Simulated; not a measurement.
HCl adsorbed on different surfaces

Level of theory: PBE-D3(BJ) (plane waves to 420 eV, PAW). Energies are static, against the free molecule and the relaxed surface, one molecule a surface cell, each from one prepared geometry; negative means bound. Cells are small and meshes coarse, so shifts of a tenth of an eV are possible. Spin was allowed only where an open shell was expected (on metallic slabs mostly not); no spin-orbit coupling or Hubbard U.

```tsv
surface	adsorption energy (eV)	of which D3 dispersion (eV)
Si(111):H with one OH	-0.34	-0.15
beta-cristobalite SiO2(111) with single silanols	-0.58	-0.18
Si(111):Cl	-0.16	-0.12
Si(111):H	-0.17	-0.14
alpha-Al2O3(0001), fully hydroxylated	-0.45	-0.23
```

Problem. By what factor does the residence time at 473 K on the strongest binder exceed that on the weakest, for equal prefactors?

Solution. Residence times go as exp(-E_ads / kT) with kT = 0.0408 eV, so the ratio is exp((0.58 - 0.16) / 0.0408) = about 10^4.5, for beta-cristobalite SiO2(111) with single silanols over Si(111):Cl.

The cristobalite slab is an idealised model of a hydroxylated silica surface, not a relaxed bulk phase.
